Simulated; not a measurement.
## CdI2 (P3m1, No. 156, 9 atoms in the cell; start mp-570437; another space group than a measured phase of this formula)

All values below come from PBEsol (PAW).

Run with plane-wave cutoff 500 eV, 12×12×2 k mesh (along the axes of the cell as run), gaussian smearing 0.02 eV, scalar-relativistic PAW data made under PBE.

Cell (relaxed at this level):

```cif
data_Cd3I6
_chemical_formula_sum 'Cd3 I6'
_space_group_name_H-M_alt 'P3m1'
_space_group_IT_number 156
_space_group_name_Hall 'P 3 -2"'
_cell_length_a 4.22104
_cell_length_b 4.22104
_cell_length_c 20.91327
_cell_angle_alpha 90.000
_cell_angle_beta 90.000
_cell_angle_gamma 120.000
loop_
_atom_site_label
_atom_site_type_symbol
_atom_site_symmetry_multiplicity
_atom_site_Wyckoff_symbol
_atom_site_fract_x
_atom_site_fract_y
_atom_site_fract_z
_atom_site_occupancy
Cd1 Cd 1 a 0.00000 0.00000 0.08330 1
Cd2 Cd 1 b 0.33333 0.66667 0.41658 1
Cd3 Cd 1 b 0.33333 0.66667 0.75012 1
I1 I 1 a 0.00000 0.00000 0.66867 1
I2 I 1 c 0.66667 0.33333 0.83158 1
I3 I 1 c 0.66667 0.33333 0.16476 1
I4 I 1 a 0.00000 0.00000 0.33511 1
I5 I 1 b 0.33333 0.66667 0.00184 1
I6 I 1 c 0.66667 0.33333 0.49805 1
```

- band gap: 2.24 eV (on the SCF k mesh)

Note: the relaxation could not lower the start's symmetry, so the cell can be a saddle point above a distorted one; the cell has widely spaced layers and the level no dispersion term, so their spacing and the moduli can rest on weak binding.

Spin–orbit coupling is not included; with these elements it can move the gap by several tenths of an eV or more.

Static lattice: no zero-point or thermal effects.

A start named mp-… is a Materials Project structure, which need not be a measured phase.
